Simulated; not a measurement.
Cost and result by functional for the adsorption energy of OH on the 1x1 (100) surface of rock-salt MgO (cut with top plane Mg + O), one in a 2x2 cell, started at the site 'hollow Mg-Mg-O-O', in the program (plane waves, PAW). Single points on the PBE structure, on one kind of machine; costs are rough ratios of the slab run's core time (references not counted) to the cheapest single point. r2SCAN's cost holds its higher cutoff (500 against 420 eV). Differences are taken against r2SCAN for comparison alone: no measured value is at hand, so the table doesn't rank accuracy. The points keep PBE's geometry, so the relaxation of a polaron and the settling of charge on one site are left out.

Slab: 34 atoms, 6.4 Å thick at the start under the adsorbate (thin: gaps and levels are the slab's own); k 3x3x1, smearing 0.01 eV, dipole-corrected; 16 atoms held, the rest relaxed; start symmetry kept, larger cells not searched; spin-polarised, ending with about 1.0 μB a cell; orders that need a larger cell were not tried, no spin-orbit, no U, no dispersion correction. At the end it is bonded to 2 Mg. In PBE it is, or lies within 0.03 eV of, the lowest of the starts that converged. These notes are the PBE run's. RPBE: The program's check for a lower electronic state was not made. r2SCAN: The program's check for a lower electronic state was not made. Adsorption energies are against H2O(g) − ½ H2(g). A negative adsorption energy means that the adsorbate is more stable on the surface than in its reference.

| functional | relative cost | adsorption energy (eV) | less r2SCAN (eV) |
|---|---|---|---|
| RPBE | 1 | 2.01 | 0.16 |
| r2SCAN | 1 | 1.84 | 0.00 |
| PBE (the relaxed run's value) | – | 1.95 | 0.10 |

The values span 0.16 eV, while the single points' costs differ by a factor of roughly 1. Differences are of unrounded values.

The program is an electronic-structure code.
